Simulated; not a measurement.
A (7,7) germanium nanotube, off equilibrium:

```yaml
crystal:
  lattice:
    - [27.50000, 0.00000, 0.00000]
    - [0.00000, 27.50000, 0.00000]
    - [0.00000, 0.00000, 4.05000]
  atoms:
    - { symbol: Ge, position: [0.76879, 0.54051, 0.50000] }
    - { symbol: Ge, position: [0.78337, 0.58741, 0.00000] }
    - { symbol: Ge, position: [0.72459, 0.65312, 0.00000] }
    - { symbol: Ge, position: [0.71739, 0.70170, 0.50000] }
    - { symbol: Ge, position: [0.63591, 0.73540, 0.50000] }
    - { symbol: Ge, position: [0.60834, 0.77605, 0.00000] }
    - { symbol: Ge, position: [0.52031, 0.77106, 0.00000] }
    - { symbol: Ge, position: [0.47784, 0.79572, 0.50000] }
    - { symbol: Ge, position: [0.40069, 0.75303, 0.50000] }
    - { symbol: Ge, position: [0.35173, 0.75682, 0.00000] }
    - { symbol: Ge, position: [0.30074, 0.68489, 0.00000] }
    - { symbol: Ge, position: [0.25498, 0.66705, 0.50000] }
    - { symbol: Ge, position: [0.24025, 0.58012, 0.50000] }
    - { symbol: Ge, position: [0.20676, 0.54420, 0.00000] }
    - { symbol: Ge, position: [0.23121, 0.45949, 0.00000] }
    - { symbol: Ge, position: [0.21663, 0.41259, 0.50000] }
    - { symbol: Ge, position: [0.27541, 0.34688, 0.50000] }
    - { symbol: Ge, position: [0.28261, 0.29830, 0.00000] }
    - { symbol: Ge, position: [0.36409, 0.26460, 0.00000] }
    - { symbol: Ge, position: [0.39166, 0.22395, 0.50000] }
    - { symbol: Ge, position: [0.47969, 0.22894, 0.50000] }
    - { symbol: Ge, position: [0.52216, 0.20428, 0.00000] }
    - { symbol: Ge, position: [0.59931, 0.24697, 0.00000] }
    - { symbol: Ge, position: [0.64827, 0.24318, 0.50000] }
    - { symbol: Ge, position: [0.69926, 0.31511, 0.50000] }
    - { symbol: Ge, position: [0.74502, 0.33295, 0.00000] }
    - { symbol: Ge, position: [0.75975, 0.41988, 0.00000] }
    - { symbol: Ge, position: [0.79324, 0.45580, 0.50000] }
```

Computed with PBE (plane waves to 420 eV, PAW). Mesh 1×1×18. No spin polarisation. One-dimensional cell, images about 11 Å apart. A hypothetical model, rolled from the flat sheet. Values not marked SOC lack spin–orbit coupling. Fermi–Dirac width 0.05 eV.

**Question.** What forces act on the atoms (eV/Å, in the order given)?

**Answer.** 
```json
[
 {"atom": "Ge1", "Fx": "-0.075", "Fy": "0.000", "Fz": "0.000"},
 {"atom": "Ge2", "Fx": "0.091", "Fy": "0.018", "Fz": "0.000"},
 {"atom": "Ge3", "Fx": "-0.067", "Fy": "-0.033", "Fz": "0.000"},
 {"atom": "Ge4", "Fx": "0.074", "Fy": "0.055", "Fz": "0.000"},
 {"atom": "Ge5", "Fx": "-0.046", "Fy": "-0.059", "Fz": "0.000"},
 {"atom": "Ge6", "Fx": "0.043", "Fy": "0.082", "Fz": "0.000"},
 {"atom": "Ge7", "Fx": "-0.016", "Fy": "-0.073", "Fz": "0.000"},
 {"atom": "Ge8", "Fx": "0.003", "Fy": "0.093", "Fz": "0.000"},
 {"atom": "Ge9", "Fx": "0.017", "Fy": "-0.073", "Fz": "0.000"},
 {"atom": "Ge10", "Fx": "-0.038", "Fy": "0.085", "Fz": "0.000"},
 {"atom": "Ge11", "Fx": "0.047", "Fy": "-0.058", "Fz": "0.000"},
 {"atom": "Ge12", "Fx": "-0.071", "Fy": "0.060", "Fz": "0.000"},
 {"atom": "Ge13", "Fx": "0.067", "Fy": "-0.032", "Fz": "0.000"},
 {"atom": "Ge14", "Fx": "-0.090", "Fy": "0.024", "Fz": "0.000"},
 {"atom": "Ge15", "Fx": "0.075", "Fy": "0.000", "Fz": "0.000"},
 {"atom": "Ge16", "Fx": "-0.091", "Fy": "-0.018", "Fz": "0.000"},
 {"atom": "Ge17", "Fx": "0.067", "Fy": "0.033", "Fz": "0.000"},
 {"atom": "Ge18", "Fx": "-0.074", "Fy": "-0.055", "Fz": "0.000"},
 {"atom": "Ge19", "Fx": "0.046", "Fy": "0.059", "Fz": "0.000"},
 {"atom": "Ge20", "Fx": "-0.043", "Fy": "-0.082", "Fz": "0.000"},
 {"atom": "Ge21", "Fx": "0.016", "Fy": "0.073", "Fz": "0.000"},
 {"atom": "Ge22", "Fx": "-0.003", "Fy": "-0.093", "Fz": "0.000"},
 {"atom": "Ge23", "Fx": "-0.017", "Fy": "0.073", "Fz": "0.000"},
 {"atom": "Ge24", "Fx": "0.038", "Fy": "-0.085", "Fz": "0.000"},
 {"atom": "Ge25", "Fx": "-0.047", "Fy": "0.058", "Fz": "0.000"},
 {"atom": "Ge26", "Fx": "0.071", "Fy": "-0.060", "Fz": "0.000"},
 {"atom": "Ge27", "Fx": "-0.067", "Fy": "0.032", "Fz": "0.000"},
 {"atom": "Ge28", "Fx": "0.090", "Fy": "-0.024", "Fz": "0.000"}
]
```
